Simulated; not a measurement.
The parent structure is WS$_{2}$ in the 2H-MoS2 type structure (space group P6_3/mmc, No. 194; a = 3.1149 Å, c = 11.7733 Å; layered, stacked along the Cartesian z axis). Axes: x lies along a and z along c of the hexagonal cell.

Level of theory: PBEsol-D3(BJ) (PAW; 420 eV plane waves; spin-orbit coupling left out), earlier PAW set.

For the base:

| Item | Result |
|---|---|
| Hole mass | 0.96 mₑ along c, 0.46 mₑ across (at Γ) |
| Shortest interatomic distance | 2.389 Å |

Modification: a pure shear with ε_yz = ε_zy = -0.0090, atoms relaxed at fixed cell.

Question: What does the calculation give for the hole mass, shortest interatomic distance, energy relative to the base and largest internal atomic displacement after the change?

Answer: The hole mass changes from 0.96 mₑ along c, 0.46 mₑ across (at Γ) to 0.95 mₑ along z, 0.46 mₑ across (at Γ); the shortest interatomic distance hardly moves (2.389 Å against 2.387 Å); the energy rises by 0.6 meV/atom; the largest internal atomic displacement amounts to 0.030 Å.

With W present, leaving out spin-orbit coupling can change the band edges. The levels and masses belong to the bands next to the band gap. The cells carry an imposed strain or load. Masses are band curvatures over ±0.01 Å⁻¹ around the edge. No phonon test of stability was made.
